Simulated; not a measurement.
Consider a (001) superlattice of 12 double layers of CdTe and 6 of HgTe (both in the zinc blende type), in-plane lattice that of InSb; the cell holds Cd12Te18Hg6. Offsets are the edge of HgTe less that of CdTe.

Methods: PBE (plane waves to 420 eV, PAW); HSE06 (plane waves to 420 eV, PAW). Geometries and values that name no level are of the first. No spin–orbit coupling; with elements this heavy it can move edges by tenths of an eV. Its k-point mesh 7×7×1, Fermi–Dirac width 0.01 eV. HSE06 ran on meshes of its own (4×4×1, 4×4×3); its edges and gaps are taken over the mesh and over extra points off it, mostly where PBE has its edges.

Predict its period, gap and band alignment.


* **period**: 59.46 Å
* **in-plane lattice vector**: 4.696 Å
* **strain of bulk CdTe held on this lattice, in plane and along the normal**: +0.37 %, then -0.44 %
* **PBE gap of the superlattice over the mesh and listed points off it**: under 0.05 eV
* **HSE06 gap of the superlattice over the mesh and listed points off it**: 0.41 eV
* **valence offset with the HSE06 line-up**: +0.52 eV
